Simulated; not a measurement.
**(Ga,In)2O3: GaIn3O6**

A 20-atom cell of (Ga,In)2O3 started in the beta-gallia structure, site fractions Ga 0.250, In 0.750, short-range order +0.17 among the nearest mixed sites (0 is random, a negative value favours unlike neighbours), space group P2_1/m at the end, an ordered arrangement that its symmetry holds.

Level of theory: PBE (plane waves to 420 eV, PAW). Spin–orbit coupling is left out; PBE gaps are too small against experiment. Its k-point mesh 7×2×4, Fermi–Dirac width 0.01 eV.

| Item | Value |
|---|---|
| volume per atom | 12.96 Å³ |
| In–O bonds | 2.189 Å on average, from 2.056 to 2.420 (32) |
| Ga–O bonds | 1.987 Å on average, from 1.883 to 2.041 (8) |
| check of the structure type | not passed: over a tenth of the atoms count other neighbours than the ideal type within 1.2 times their shortest bond (scaled by covalent radii), so no mixing enthalpy is given |
| PBE gap over the mesh and listed points off it | 0.93 eV |

```
CELL_PARAMETERS angstrom
      0.00000    -3.28557     0.00000
     11.48676     0.00000    -3.21733
      0.00605     0.00000     6.86564
ATOMIC_POSITIONS crystal
  In 0.00000 0.11613 0.82208
  In 0.50000 0.63947 0.83134
  In 0.00000 0.86053 0.16866
  In 0.50000 0.38387 0.17792
  Ga 0.00000 0.65797 0.35180
  In 0.50000 0.14884 0.32519
  In 0.00000 0.35116 0.67481
  Ga 0.50000 0.84203 0.64820
  O  0.00000 0.19877 0.13555
  O  0.50000 0.70975 0.15584
  O  0.00000 0.79025 0.84416
  O  0.50000 0.30123 0.86445
  O  0.00000 0.15884 0.54166
  O  0.50000 0.66614 0.52414
  O  0.00000 0.83386 0.47586
  O  0.50000 0.34116 0.45834
  O  0.00000 0.49749 0.22134
  O  0.50000 0.97097 0.20902
  O  0.00000 0.52903 0.79098
  O  0.50000 0.00251 0.77866
```
